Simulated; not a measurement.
Start of a relaxation of ZrS2 on ZrS2 on ZrS2 on ZrS2 (ZrS2 octahedral (1T); facing S atop S, which symmetry holds and which is mostly a maximum against sliding):

```yaml
crystal:
  lattice:
    - [3.64892, 0.00000, 0.00000]
    - [-1.82446, 3.16006, 0.00000]
    - [0.00000, 0.00000, 38.90000]
  atoms:
    - { symbol: S, position: [0.66667, 0.33333, 0.23136] }
    - { symbol: Zr, position: [0.00000, 0.00000, 0.26864] }
    - { symbol: S, position: [0.33333, 0.66667, 0.30591] }
    - { symbol: S, position: [0.33333, 0.66667, 0.38560] }
    - { symbol: Zr, position: [0.00000, 0.00000, 0.42288] }
    - { symbol: S, position: [0.66667, 0.33333, 0.46015] }
    - { symbol: S, position: [0.66667, 0.33333, 0.53985] }
    - { symbol: Zr, position: [0.00000, 0.00000, 0.57712] }
    - { symbol: S, position: [0.33333, 0.66667, 0.61440] }
    - { symbol: S, position: [0.33333, 0.66667, 0.69409] }
    - { symbol: Zr, position: [0.00000, 0.00000, 0.73136] }
    - { symbol: S, position: [0.66667, 0.33333, 0.76864] }
```

All values below come from PBE+D3(BJ) (plane waves to 420 eV, PAW). Scalar-relativistic, without spin–orbit coupling. Its k-point mesh 9×9×1, Fermi–Dirac width 0.01 eV. A dipole correction is on.

Held fixed: the whole cell; free forces relaxed under 0.012 eV/Å.

Task: What does it relax into, and how much energy is released?

Result: The energy falls by 0.051 eV, and the end has space group P-6m2, which the start had and the run cannot lower; the largest move of an atom within the cell is 0.386 Å (S1).

```yaml
crystal:
  lattice:
    - [3.64892, 0.00000, 0.00000]
    - [-1.82446, 3.16006, 0.00000]
    - [0.00000, 0.00000, 38.90000]
  atoms:
    - { symbol: S, position: [0.66667, 0.33333, 0.22143] }
    - { symbol: Zr, position: [0.00000, 0.00000, 0.25893] }
    - { symbol: S, position: [0.33333, 0.66667, 0.29629] }
    - { symbol: S, position: [0.33333, 0.66667, 0.38219] }
    - { symbol: Zr, position: [0.00000, 0.00000, 0.41956] }
    - { symbol: S, position: [0.66667, 0.33333, 0.45692] }
    - { symbol: S, position: [0.66667, 0.33333, 0.54308] }
    - { symbol: Zr, position: [0.00000, 0.00000, 0.58044] }
    - { symbol: S, position: [0.33333, 0.66667, 0.61781] }
    - { symbol: S, position: [0.33333, 0.66667, 0.70371] }
    - { symbol: Zr, position: [0.00000, 0.00000, 0.74107] }
    - { symbol: S, position: [0.66667, 0.33333, 0.77857] }
```
